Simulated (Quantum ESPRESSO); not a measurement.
Output of a Quantum ESPRESSO run (abridged):

```
     Message from routine setup:
     using ibrav=0 with symmetry is DISCOURAGED, use correct ibrav instead
     G-vector sticks info
     --------------------
     sticks:   dense  smooth     PW     G-vecs:    dense   smooth      PW
     Sum        1725     863    265                46291    16261    2831

     bravais-lattice index     =            0
     lattice parameter (alat)  =       8.9697  a.u.
     unit-cell volume          =     478.3145 (a.u.)^3
     number of atoms/cell      =            2
     number of atomic types    =            1
     number of electrons       =        30.00
     number of Kohn-Sham states=           19
     kinetic-energy cutoff     =      40.0000  Ry
     charge density cutoff     =     320.0000  Ry
     scf convergence threshold =      1.0E-11
     mixing beta               =       0.7000
     number of iterations used =            8  plain     mixing
     Exchange-correlation= SLA  PW   PBE  PBE
                           (   1   4   3   4   0   0   0)

     crystal axes: (cart. coord. in units of alat)
               a(1) = (   0.877653  -0.479296   0.000000 )
               a(2) = (   0.877653   0.479296   0.000000 )
               a(3) = (   0.615904   0.000000   0.787821 )

     reciprocal axes: (cart. coord. in units 2 pi/alat)
               b(1) = (  0.569701 -1.043197 -0.445382 )
               b(2) = (  0.569701  1.043197 -0.445382 )
               b(3) = ( -0.000000  0.000000  1.269324 )

     ./Bi_pbe_v1.uspp.F.UPF
     Pseudo is Ultrasoft + core correction, Zval = 15.0
     Using radial grid of  899 points,  6 beta functions with:
     Q(r) pseudized with  6 coefficients,  rinner =    1.000   1.000   1.000
                                                       1.000   1.000

     atomic species   valence    mass     pseudopotential
     Bi               15.00   208.98040     Bi( 1.00)

      2 Sym. Ops., with inversion, found

   Cartesian axes

     site n.     atom                  positions (alat units)
         1        Bi     tau(   1) = (   0.5554499  -0.0012246   0.1814777  )
         2        Bi     tau(   2) = (   1.8157609   0.0012246   0.6063433  )

   Crystallographic axes

     site n.     atom                  positions (cryst. coord.)
         1        Bi     tau(   1) = (  0.2368910  0.2343360  0.2303540  )
         2        Bi     tau(   2) = (  0.7631090  0.7656640  0.7696460  )

     number of k points=   172  Gaussian smearing, width (Ry)=  0.0200
                       cart. coord. in units 2pi/alat
        k(    1) = (   0.0000000   0.0000000   0.0000000), wk =   0.0058309
        k(    2) = (   0.0000000   0.0000000   0.1813320), wk =   0.0116618
        k(    3) = (   0.0000000   0.0000000   0.3626640), wk =   0.0116618
   [... 169 lines left out ...]

     Dense  grid:    46291 G-vectors     FFT dimensions: (  54,  54,  54)

     Smooth grid:    16261 G-vectors     FFT dimensions: (  40,  40,  40)

     Initial potential from superposition of free atoms

     starting charge      27.9999, renormalised to      30.0000

     negative rho (up, down):  8.878E-02 0.000E+00

     Self-consistent Calculation

     iteration #  1     ecut=    40.00 Ry     beta= 0.70
     Davidson diagonalization with overlap

---- Real-time Memory Report at c_bands before calling an iterative solver
           193 MiB given to the printing process from OS
           134 MiB allocation reported by mallinfo(arena+hblkhd)
------------------
     ethr =  1.00E-02,  avg # of iterations =  5.9

     negative rho (up, down):  8.070E-02 0.000E+00

     total energy              =    -370.16115193 Ry
     estimated scf accuracy    <       1.31668186 Ry

     iteration #  2     ecut=    40.00 Ry     beta= 0.70
     Davidson diagonalization with overlap

---- Real-time Memory Report at c_bands before calling an iterative solver
           301 MiB given to the printing process from OS
           148 MiB allocation reported by mallinfo(arena+hblkhd)
------------------
     ethr =  4.39E-03,  avg # of iterations =  2.0

     negative rho (up, down):  8.490E-02 0.000E+00

     total energy              =    -370.53885294 Ry
     estimated scf accuracy    <       0.06005956 Ry

     iteration #  3     ecut=    40.00 Ry     beta= 0.70
     Davidson diagonalization with overlap

---- Real-time Memory Report at c_bands before calling an iterative solver
           302 MiB given to the printing process from OS
           149 MiB allocation reported by mallinfo(arena+hblkhd)
------------------
     ethr =  2.00E-04,  avg # of iterations =  2.6

     negative rho (up, down):  8.592E-02 0.000E+00

     total energy              =    -370.54575362 Ry
     estimated scf accuracy    <       0.00135955 Ry

   [... 6 blocks of this kind left out ...]

     iteration # 10     ecut=    40.00 Ry     beta= 0.70
     Davidson diagonalization with overlap

---- Real-time Memory Report at c_bands before calling an iterative solver
           305 MiB given to the printing process from OS
           152 MiB allocation reported by mallinfo(arena+hblkhd)
------------------
     ethr =  1.84E-13,  avg # of iterations =  5.7

     negative rho (up, down):  8.616E-02 0.000E+00

     total energy              =    -370.54627333 Ry
     estimated scf accuracy    <          3.4E-11 Ry

     iteration # 11     ecut=    40.00 Ry     beta= 0.70
     Davidson diagonalization with overlap

---- Real-time Memory Report at c_bands before calling an iterative solver
           306 MiB given to the printing process from OS
           152 MiB allocation reported by mallinfo(arena+hblkhd)
------------------
     ethr =  1.13E-13,  avg # of iterations =  2.0

     negative rho (up, down):  8.615E-02 0.000E+00

     End of self-consistent calculation

          k = 0.0000 0.0000 0.0000 (  2025 PWs)   bands (ev):

   -13.2457 -13.2353 -13.0934 -13.0929 -13.0767 -12.9135 -12.9013 -12.8993
   -12.7821 -12.7740  -3.3667   2.1991   8.2361   8.4546   8.5164  12.1686
    12.5927  12.7035  15.3632

     occupation numbers
     1.0000   1.0000   1.0000   1.0000   1.0000   1.0000   1.0000   1.0000
     1.0000   1.0000   1.0000   1.0000   1.0000   1.0000   1.0000   0.0000
     0.0000   0.0000   0.0000

          k = 0.0000 0.0000 0.1813 (  2039 PWs)   bands (ev):

   -13.2317 -13.2170 -13.0880 -13.0821 -13.0666 -12.9234 -12.9105 -12.9048
   -12.8022 -12.7889  -3.1784   1.7766   8.3188   8.4405   8.5140  11.7167
    11.9642  12.2535  14.7766

     occupation numbers
     1.0000   1.0000   1.0000   1.0000   1.0000   1.0000   1.0000   1.0000
     1.0000   1.0000   1.0000   1.0000   1.0000   1.0000   1.0000   0.0000
     0.0000   0.0000   0.0000

   [... 170 blocks of this kind left out ...]

     the Fermi energy is     9.6624 ev

!    total energy              =    -370.54627333 Ry
     estimated scf accuracy    <          3.1E-12 Ry
     smearing contrib. (-TS)   =      -0.00066108 Ry
     internal energy E=F+TS    =    -370.54561225 Ry

     The total energy is F=E-TS. E is the sum of the following terms:
     one-electron contribution =    -109.59254273 Ry
     hartree contribution      =      72.87690646 Ry
     xc contribution           =    -129.25335164 Ry
     ewald contribution        =    -204.57662435 Ry

     convergence has been achieved in  11 iterations

     negative rho (up, down):  8.615E-02 0.000E+00

     Forces acting on atoms (cartesian axes, Ry/au):

     atom    1 type  1   force =     0.00567692    0.00117125    0.00452017
     atom    2 type  1   force =    -0.00567692   -0.00117125   -0.00452017

     Total force =     0.010395     Total SCF correction =     0.000002

     negative rho (up, down):  8.615E-02 0.000E+00
          total   stress  (Ry/bohr**3)                   (kbar)     P=        9.46
   0.00004690   0.00000850   0.00002268            6.90        1.25        3.34
   0.00000850   0.00007776   0.00000911            1.25       11.44        1.34
   0.00002268   0.00000911   0.00006828            3.34        1.34       10.04

   JOB DONE.
```

Task: Write an input that gives this output.

Result: Other spellings and defaults could give the same log, and not every line can be read from it. The input that was run (DFT, PBE, plane waves, SSSP 1.1.2 efficiency (PBE) pseudopotentials):

```fortran
&control
  calculation = 'scf',
  prefix = 'Bi',
  outdir = './tmp/',
  pseudo_dir = './',
  verbosity = 'high',
  tprnfor = .true.,
  tstress = .true.,
/
&system
  ibrav = 0,
  celldm(1) = 8.9696684629,
  nat = 2,
  ntyp = 1,
  ecutwfc = 40,
  ecutrho = 320,
  occupations = 'smearing',
  smearing = 'gaussian',
  degauss = 0.019992,
/
&electrons
  conv_thr = 1.0e-11,
/
ATOMIC_SPECIES
Bi   208.9804  Bi_pbe_v1.uspp.F.UPF
ATOMIC_POSITIONS alat
Bi    0.5554499406   -0.0012246015    0.1814777113
Bi    1.8157609168    0.0012246015    0.6063432569
K_POINTS automatic
7 7 7  0 0 0
CELL_PARAMETERS alat
   0.8776532730    -0.4792960800     0.0000000000
   0.8776532730     0.4792960800     0.0000000000
   0.6159043114     0.0000000000     0.7878209682
```

The starting cell has typed, rounded lattice constants, without a prior relaxation at this level. Its atoms were displaced at random from the sites of space group no. 166.
